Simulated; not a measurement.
The starting structures come from a database of crystals and need not be the phases stable at ambient conditions.

 Where the default PAW files enter, the runs use the earlier of the program's two default sets.

Crystal: K3Sb (P6_3/mmc, not sure to be the ambient phase, 8 atoms a cell, 43.0 Å³ an atom); both levels run on this one cell.

Complex bands along the normal of (001) by the program (plane waves, PAW, no spin-orbit coupling). r2SCAN gives a gap of 0.80 eV and a slowest mid-gap decay of 0.090 1/Å.

### Question
What does PBE give on the same cell, and what does that do to the current through 2 nm?

### Answer
Gap 0.43 eV, κ = 0.053 1/Å. The mid-gap transmission through 2 nm changes by exp(2 × 20 × (0.090 − 0.053)) = a factor of 4.4 against r2SCAN.

The program is a quantum-chemistry and plane-wave code.
